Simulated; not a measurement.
CdTe: strain along the normal

CdTe (zinc blende, F-43m, 36.232 Å³/atom at rest) under an equal strain ε in the (111) plane with the normal axis free, as in a coherent film. PBE in a plane-wave DFT program (PAW, default set), 420 eV, 9×9×9 Γ-centred mesh, Fermi-Dirac smearing 0.05 eV; ions are relaxed within the symmetry of each cell.

Here s stands for strain and y for normal strain.

```
strain (%)  normal strain (%)
----------  -----------------
-1.25                    0.96
-0.83                    0.64
-0.42                    0.32
0.00                     0.00
0.42                    -0.31
0.83                    -0.61
1.25                    -0.92
2.50                        ?
```

Fit y of the 7 rows that show it with a straight line. Means: s 0, y 0.011. About the means, the sum of products is -3.6521 and the sum of squares of s is 4.8556; the slope is their ratio. Least squares gives y = 0.011 - 0.7521·s. Residuals (row less fit): 0.009, 0.005, -0.007, -0.011, -0.005, 0.003, 0.009; standard error 0.009 (degrees of freedom: 5). The slope, -0.75 ± 0.00, is the elastic response of the normal axis.

Q: What does the fit predict for y at s = 2.50, and how far is the calculated value from it?

A: y = 0.011 - 0.7521 × 2.50 = -1.869%. The calculation gives -1.83%, 0.039% above the prediction (1.4 % of the range of y in the table). The row lies outside the fitted rows, so this is an extrapolation. From the scatter of the fitted rows alone, a prediction at this place has a standard error of 0.014%, so the miss is 2.8 times that.

One order more, fitted to all 13 runs of the series, follows each within 0.01, so the miss is the next term of a smooth law. Rows are the converged runs of the series near zero and its far end; series whose fitted rows scatter by over a few per cent of the range, as at a crossing or softening among them, aren't shown in this form. Most that stay on the fit to the last digits aren't either.
